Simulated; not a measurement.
**(Si)1/(GaP)15 zinc blende (110) superlattice on Si**

A (110) superlattice of 1 layers of Si and 15 of GaP (both in the zinc blende type), in-plane lattice that of Si; the cell holds Si2Ga15P15.

Level of theory: PBE (plane waves to 420 eV, PAW). Scalar-relativistic, without spin–orbit coupling; PBE gaps are too small against experiment. Its k-point mesh 6×5×1, Fermi–Dirac width 0.01 eV.

| Item | Result |
|---|---|
| period | 31.23 Å |
| in-plane lattice vector | 3.869 Å |
| strain of bulk GaP held on this lattice, in plane and along the normal | -0.63 and -0.70 %, then +0.36 % |
| PBE gap of the superlattice over the mesh and listed points off it | 1.31 eV |

```yaml
crystal:
  lattice:
    - [3.86904, 0.00000, 0.00000]
    - [0.00000, 5.46735, 0.00000]
    - [0.00000, 0.00000, 31.22841]
  atoms:
    - { symbol: Si, position: [0.00000, 0.97954, 0.00000] }
    - { symbol: Si, position: [0.50000, 0.22308, 0.00000] }
    - { symbol: Ga, position: [0.50000, 0.48820, 0.06141] }
    - { symbol: P, position: [0.00000, 0.74614, 0.06125] }
    - { symbol: Ga, position: [0.00000, 0.00402, 0.12390] }
    - { symbol: P, position: [0.50000, 0.25491, 0.12546] }
    - { symbol: Ga, position: [0.50000, 0.50225, 0.18776] }
    - { symbol: P, position: [0.00000, 0.75364, 0.18659] }
    - { symbol: Ga, position: [0.00000, 0.00219, 0.24940] }
    - { symbol: P, position: [0.50000, 0.25347, 0.25008] }
    - { symbol: Ga, position: [0.50000, 0.50209, 0.31253] }
    - { symbol: P, position: [0.00000, 0.75350, 0.31211] }
    - { symbol: Ga, position: [0.00000, 0.00198, 0.37477] }
    - { symbol: P, position: [0.50000, 0.25331, 0.37498] }
    - { symbol: Ga, position: [0.50000, 0.50201, 0.43749] }
    - { symbol: P, position: [0.00000, 0.75337, 0.43739] }
    - { symbol: Ga, position: [0.00000, 0.00196, 0.50000] }
    - { symbol: P, position: [0.50000, 0.25330, 0.50000] }
    - { symbol: Ga, position: [0.50000, 0.50201, 0.56251] }
    - { symbol: P, position: [0.00000, 0.75337, 0.56261] }
    - { symbol: Ga, position: [0.00000, 0.00198, 0.62523] }
    - { symbol: P, position: [0.50000, 0.25331, 0.62502] }
    - { symbol: Ga, position: [0.50000, 0.50209, 0.68747] }
    - { symbol: P, position: [0.00000, 0.75350, 0.68789] }
    - { symbol: Ga, position: [0.00000, 0.00219, 0.75060] }
    - { symbol: P, position: [0.50000, 0.25347, 0.74992] }
    - { symbol: Ga, position: [0.50000, 0.50225, 0.81224] }
    - { symbol: P, position: [0.00000, 0.75364, 0.81341] }
    - { symbol: Ga, position: [0.00000, 0.00402, 0.87610] }
    - { symbol: P, position: [0.50000, 0.25491, 0.87454] }
    - { symbol: Ga, position: [0.50000, 0.48820, 0.93859] }
    - { symbol: P, position: [0.00000, 0.74614, 0.93875] }
```
